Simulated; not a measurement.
Terminations of the (0001) surface of hcp Hf, measured from the surface 'a layer of Cr in place of the second plane'. Atoms come from or go to: Cr: bcc Cr, antiferromagnetic, Ga: alpha gallium, Ge: germanium, Hf: hcp Hf, Mo: bcc Mo, Os: hcp Os, Pd: fcc Pd, Pt: fcc Pt, Re: hcp Re, Sn: beta tin, Zn: hcp Zn, Zr: hcp Zr. ΔE is the energy of forming the row's surface from that one (negative: more stable at these reservoirs); the vacuum level's shift is aligned on the shared bottom. No zero-point or thermal terms. These are constructed structures in small cells; real faces may alloy, dewet or reconstruct in larger ones, and not all known structures of the face are among them. Slabs of six atomic planes, or seven with a pseudomorphic layer on top, Fermi-Dirac smearing of 0.1 eV. Bottom of the slabs: a bare face, its two planes held. Relaxed from the named starts with such symmetry as they have, on meshes of like density; energies extrapolated to zero smearing; no spin-orbit coupling, no U. Spin-polarised runs, if any, are marked in brackets, and their order is one that fits the cell; the others ran without spin. A dash marks a value that is undefined for that row (no clear gap, or no work function of a gapped slab) or was not read reliably on its mesh.

The numbers are results of PBE (plane waves to 420 eV, PAW), not measurements.

```tsv
surface	atoms added per 1x1	ΔE per 1x1 (eV)	shift of the vacuum level (eV)	work function (eV)
a pseudomorphic layer of Re in the host's stacking	-1 Cr, +1 Hf, +1 Re	0.24	0.30	4.41
a pseudomorphic layer of Os in the host's stacking	-1 Cr, +1 Hf, +1 Os	-0.36	0.13	4.24
a layer of Zn in place of the second plane	-1 Cr, +1 Zn	[?]	0.08	4.19
a layer of Cr in place of the second plane [spin, 1.6 μB a cell]	none	0.00	0.00	4.11
a layer of Ga in place of the second plane	-1 Cr, +1 Ga	-1.32	0.06	4.17
a layer of Pt in place of the second plane	-1 Cr, +1 Pt	-2.07	-0.02	4.09
a layer of Ge in place of the second plane	-1 Cr, +1 Ge	-1.60	0.14	4.26
a pseudomorphic layer of Cr in the host's stacking [spin, 3.5 μB a cell]	+1 Hf	[?]	-0.63	3.47
a layer of Pd in place of the second plane	-1 Cr, +1 Pd	-1.57	-0.03	4.08
a layer of Zr in place of the second plane	-1 Cr, +1 Zr	[?]	0.17	4.28
a layer of Mo in place of the second plane	-1 Cr, +1 Mo	-0.40	-0.13	3.97
a pseudomorphic layer of Sn in the host's stacking	-1 Cr, +1 Hf, +1 Sn	-1.87	0.43	4.53
```

Problem. Some entries are withheld; supply them.

Solution. 
- a layer of Zn in place of the second plane, ΔE per 1x1 (eV): -0.62
- a pseudomorphic layer of Cr in the host's stacking [spin, 3.5 μB a cell], ΔE per 1x1 (eV): -0.04
- a layer of Zr in place of the second plane, ΔE per 1x1 (eV): -0.96
